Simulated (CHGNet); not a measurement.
## Rutile IrO2

Level of theory: the machine-learned potential CHGNet-r²SCAN (trained on r²SCAN data).

Cell (relaxed at this level):

Space group P4₂/mnm (No. 136); a = b = 4.513 Å, c = 3.158 Å, α = β = γ = 90.00°

| atom | site | symmetry | x | y | z |
|---|---|---|---|---|---|
| Ir | 2a | m.mm | 0.0000 | 0.0000 | 0.0000 |
| O | 4f | m.2m | 0.3065 | 0.3065 | 0.0000 |

* **lattice parameter a**: 4.513 Å
* **lattice parameter c**: 3.158 Å

Measured, for comparison: lattice constant a 4.505 Å, lattice parameter c 3.159 Å (room temperature, no zero-point or thermal correction; as tabulated in Hiroi (2015), arXiv:1503.02262). Computed (rounded) less measured: lattice constant a +0.2 %, lattice parameter c 0.0 %.

A machine-learned potential is trained on density-functional data: it inherits that level's misses and adds fitting errors of its own.

Note: the model gives imaginary modes for this phase (in the spectrum interpolated from a supercell); the model's elastic tensor is not positive definite here.
